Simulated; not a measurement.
# H on the 1x1 (100) surface of rock-salt MgO (cut with top plane Mg + O), one in a 2x2 cell, started at the site 'top O'

Host crystal: rock-salt MgO, with a band gap (PBE, scalar-relativistic without spin-orbit coupling).

Calculation: r2SCAN, at the PBE geometry and the start's symmetry (plane waves to 500 eV, PAW).

Model: 33-atom slab, 6.4 Å thick at the start under the adsorbate (thin: gaps and levels are the slab's own), 3x3x1 mesh, Fermi-Dirac 0.01 eV, dipole correction, single point; on the structure that PBE left under its start's symmetry; spin-polarised, ending with about 0.3 μB a cell, a value that depends on the mesh; orders that need a larger cell were not tried, no spin-orbit, no U, no dispersion correction. The slab shows no gap over 0.04 eV on its mesh. The program's check for a lower electronic state was not made. It is one chosen start, not shown to be the lowest state of the adsorbate.

adsorption energy against ½ H2(g) at the same level: 2.07 eV
change of the step from the bottom to the top vacuum level, against the clean slab: 1.35 eV
height of the binding atom over the mean of the host atoms within 0.3 Å of the top one: 1.220 Å
nearest host atoms of the binding atom: O at 1.00 Å, Mg at 2.54 Å, Mg at 2.54 Å

A negative adsorption energy means that the adsorbate is more stable on the surface than in its reference.
